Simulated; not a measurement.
Amorphous Nb₁₆O₄₀H₂, 58 atoms at 4.02 g/cm³, one PBE-relaxed geometry, zone centre. Methods: PBE, scalar-relativistic without spin-orbit coupling; r2SCAN, scalar-relativistic without spin-orbit coupling; HSE06, scalar-relativistic without spin-orbit coupling. Plane waves to 420 eV (r2SCAN 500 eV); exact exchange is cut at the cell's faces. PBE ran without spin polarisation at the zone centre, r2SCAN and HSE06 with it. r2SCAN ended practically non-magnetic. HSE06 ended with small opposed moments (0.59 μB per cell in absolute sum, zero in total); its filled levels had not fully settled and no check for a lower state was made, so its values are rough. The usual formal charges leave 2 electrons over, so the level spacing at the Fermi energy parts defect or band states and needn't be the band gap. The spacing changes strongly with the k-mesh, so it is a value of this cell and mesh.

A CHGNet melt-quench gave the starting glass, which DFT then relaxed. O atoms were pushed apart under 1.9 Å during the dynamics, to hinder bonds among them. The hot cell started wider than the set density and was brought back towards it in steps. It is the lowest in DFT energy of 2 quenches. It is a model cell: composition and starting density were chosen by hand, and all elements were melted together. No dispersion term was used. Its density started from a set value of 4.25 and ended at 4.02 g/cm³. The simulated quench (nominally 350 K/ps over its main leg) is rapid and tends to freeze in more defects than a deposited or slowly cooled glass has. A cell of this size samples the disorder only roughly. The volume was free in the relaxation, at fixed shape. Stress components on the final sampling reach 0.9 GPa. On a 2×2×2 Γ-centred mesh force components of up to 0.35 eV/Å stay, since the relaxation ran on the zone centre alone.

The relaxation ran on the zone centre alone. At PBE the level spacing at the Fermi energy is 0.09 eV on a 2×2×2 Γ-centred mesh, and the spacing at the zone centre alone 0.53 eV.

Question: What zone-centre spacing does r2SCAN give, roughly?

Answer: 0.56 eV (+0.04 eV against PBE).

Question: What zone-centre spacing does HSE06 give, roughly?

Answer: 0.81 eV (+0.28 eV against PBE).

The highest filled and the lowest empty state spread over these numbers of atoms (participation numbers): PBE: 12.5 and 21.0; r2SCAN: 11.3 and 19.2; HSE06: 12.7 and 16.6.
